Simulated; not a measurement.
Start of a relaxation of fcc Pb (1 1 0) on cubic CsPbBr3 (1 1 0) (film strained to the substrate, started from cuts of the bulks and a machine-learned relaxation; slabs Cs3Pb3Br11 and Pb18, which can lie off the formulas), prepared with a machine-learned potential:

```yaml
crystal:
  lattice:
    - [8.48528, 0.00000, -0.00110]
    - [0.00000, 6.00000, -0.00552]
    - [-0.71073, -2.02436, 26.45865]
  atoms:
    - { symbol: Cs, position: [0.69348, 0.04786, 0.14069] }
    - { symbol: Pb, position: [0.18954, 0.53767, 0.11652] }
    - { symbol: Br, position: [0.91161, 0.43732, 0.04019] }
    - { symbol: Br, position: [0.44685, 0.58254, 0.03831] }
    - { symbol: Br, position: [0.18949, 0.03942, 0.12093] }
    - { symbol: Cs, position: [0.20336, 0.09847, 0.29295] }
    - { symbol: Pb, position: [0.70389, 0.59535, 0.28477] }
    - { symbol: Br, position: [0.45486, 0.56490, 0.19814] }
    - { symbol: Br, position: [0.94095, 0.56834, 0.19905] }
    - { symbol: Br, position: [0.70505, 0.09596, 0.28682] }
    - { symbol: Cs, position: [0.71293, 0.14990, 0.42987] }
    - { symbol: Pb, position: [0.22375, 0.65540, 0.45538] }
    - { symbol: Br, position: [0.95626, 0.62670, 0.37142] }
    - { symbol: Br, position: [0.45357, 0.61797, 0.36699] }
    - { symbol: Br, position: [0.21550, 0.14869, 0.43708] }
    - { symbol: Br, position: [0.50775, 0.79577, 0.52412] }
    - { symbol: Br, position: [0.97400, 0.57827, 0.53192] }
    - { symbol: Pb, position: [0.14009, 0.40655, 0.67381] }
    - { symbol: Pb, position: [0.47101, 0.03655, 0.67592] }
    - { symbol: Pb, position: [0.80207, 0.72087, 0.66828] }
    - { symbol: Pb, position: [0.14622, 0.89777, 0.61013] }
    - { symbol: Pb, position: [0.46034, 0.49888, 0.60937] }
    - { symbol: Pb, position: [0.79919, 0.19595, 0.61607] }
    - { symbol: Pb, position: [0.82539, 0.77963, 0.82306] }
    - { symbol: Pb, position: [0.14946, 0.44086, 0.82233] }
    - { symbol: Pb, position: [0.47947, 0.10124, 0.82449] }
    - { symbol: Pb, position: [0.81229, 0.25192, 0.74549] }
    - { symbol: Pb, position: [0.14092, 0.91813, 0.74708] }
    - { symbol: Pb, position: [0.47696, 0.57333, 0.74897] }
    - { symbol: Pb, position: [0.50080, 0.13894, 0.95684] }
    - { symbol: Pb, position: [0.82985, 0.83075, 0.95621] }
    - { symbol: Pb, position: [0.16602, 0.48948, 0.96096] }
    - { symbol: Pb, position: [0.49627, 0.62751, 0.89379] }
    - { symbol: Pb, position: [0.82124, 0.30400, 0.89551] }
    - { symbol: Pb, position: [0.15858, 0.96868, 0.90118] }
```

Level of theory: PBE (plane waves to 420 eV, PAW). Scalar-relativistic, without spin–orbit coupling; the runs are not spin-polarised. Its k-point mesh 4×5×1, Fermi–Dirac width 0.05 eV.

Held fixed: cell quantities a, b, gamma; free forces relaxed under 0.04 eV/Å.

Q: What does it relax into, and how much energy is released?

A: The energy falls by 0.877 eV, and the end has space group P1.

```yaml
crystal:
  lattice:
    - [8.48185, -0.00325, 0.24114]
    - [-0.00244, 5.99769, 0.16666]
    - [0.04571, -1.26381, 26.66100]
  atoms:
    - { symbol: Cs, position: [0.79305, 0.05090, 0.14144] }
    - { symbol: Pb, position: [0.25140, 0.55664, 0.12678] }
    - { symbol: Br, position: [0.95782, 0.53618, 0.06233] }
    - { symbol: Br, position: [0.43942, 0.56862, 0.03049] }
    - { symbol: Br, position: [0.23908, 0.05555, 0.13904] }
    - { symbol: Cs, position: [0.20883, 0.07207, 0.28722] }
    - { symbol: Pb, position: [0.72030, 0.56675, 0.28286] }
    - { symbol: Br, position: [0.55884, 0.55568, 0.18347] }
    - { symbol: Br, position: [0.02838, 0.56558, 0.22274] }
    - { symbol: Br, position: [0.72272, 0.06671, 0.28391] }
    - { symbol: Cs, position: [0.65932, 0.06987, 0.42642] }
    - { symbol: Pb, position: [0.19514, 0.58197, 0.44165] }
    - { symbol: Br, position: [0.89723, 0.56897, 0.38020] }
    - { symbol: Br, position: [0.41540, 0.57531, 0.34563] }
    - { symbol: Br, position: [0.20777, 0.07831, 0.43246] }
    - { symbol: Br, position: [0.49356, 0.57772, 0.50323] }
    - { symbol: Br, position: [0.98215, 0.62856, 0.53284] }
    - { symbol: Pb, position: [0.14650, 0.43956, 0.68328] }
    - { symbol: Pb, position: [0.47789, 0.11322, 0.68141] }
    - { symbol: Pb, position: [0.80587, 0.78281, 0.68318] }
    - { symbol: Pb, position: [0.13739, 0.91480, 0.61728] }
    - { symbol: Pb, position: [0.48048, 0.60498, 0.61623] }
    - { symbol: Pb, position: [0.82389, 0.29127, 0.62000] }
    - { symbol: Pb, position: [0.79870, 0.79092, 0.82045] }
    - { symbol: Pb, position: [0.12626, 0.45255, 0.81818] }
    - { symbol: Pb, position: [0.46337, 0.12381, 0.81845] }
    - { symbol: Pb, position: [0.80245, 0.28668, 0.75141] }
    - { symbol: Pb, position: [0.13398, 0.94538, 0.75131] }
    - { symbol: Pb, position: [0.47031, 0.61826, 0.75424] }
    - { symbol: Pb, position: [0.45535, 0.13878, 0.95125] }
    - { symbol: Pb, position: [0.77954, 0.79223, 0.95071] }
    - { symbol: Pb, position: [0.11520, 0.47320, 0.95697] }
    - { symbol: Pb, position: [0.45612, 0.62678, 0.88639] }
    - { symbol: Pb, position: [0.79279, 0.29409, 0.89009] }
    - { symbol: Pb, position: [0.12251, 0.95683, 0.89110] }
```
